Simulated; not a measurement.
Results of LDA (plane waves, PAW) for TeO₂ (P2₁2₁2₁, No. 19).

Settings: plane-wave cutoff 500 eV, 10×8×6 k mesh (along the axes of the cell as run), gaussian smearing 0.02 eV, scalar-relativistic PAW data made under PBE.

Computed at the level's own relaxed cell.

Q: Estimate the volume per atom and band gap that the calculation returns.

A: 
- volume per atom: 13.98 Å³/atom
- band gap: 2.97 eV (on the SCF k mesh)

Note: the volume lies 8 % below that of the published cell.

Spin–orbit coupling is not included.

Computed values are for the static lattice.

Cost on a shared machine: roughly 30 core-minutes.
